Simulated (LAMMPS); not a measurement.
Quenches with several potentials: a melt of Cu (fcc), cooled from 2040 K to 300 K at 1e+12 K/s, at zero pressure.

The levels:
- EAM-type CuZr_mm.eam.fs: classical MD, pair style eam/fs, file CuZr_mm.eam.fs (LAMMPS)
- EAM-type Cu_mishin1.eam.alloy: classical MD, pair style eam/alloy, file Cu_mishin1.eam.alloy (LAMMPS); Mishin, Phys Rev B, 63, 224106 (2001)
- EAM-type smf7: classical MD, pair style eam, the elements' _smf7.eam files (smf7) (LAMMPS); Foiles, Phys Rev B 32, 7685 (1985)

```csv
potential,state,density,coordination number,most common Cu-Cu-Cu angle,energy above the crystal,rough cost (ms per atom and simulated ps)
EAM-type CuZr_mm.eam.fs,crystallised as bcc (not copper's fcc),8.69 g/cm³ (one sample),14.0 (counted to 3.54 Å),"at the 3° bin centred on 55.5°, after smoothing over three bins (mean of all 96°)",0.042 eV/atom,1 to 3
EAM-type Cu_mishin1.eam.alloy,crystallised,8.78 g/cm³ (one sample),12.0 (counted to 3.10 Å),"at the 3° bin centred on 58.5°, after smoothing over three bins (mean of all 97°)",0.012 eV/atom,0.3 to 1
EAM-type smf7,crystallised,8.76 g/cm³ (one sample),12.0 (counted to 3.10 Å),"at the 3° bin centred on 58.5°, after smoothing over three bins (mean of all 98°)",-,0.3 to 1
```

Costs are rough: whole-run CPU time with set-up and analysis, from shared machines, in bands a factor of about three wide.

Caution: the cell keeps the atom count and shape of the starting crystal, which eases freezing. CuZr_mm.eam.fs was made for Cu–Zr alloys and is used here on pure copper; its sample had 864 atoms, the others 2048. Energies above the crystal are taken against fcc, both relaxed to 0 K.
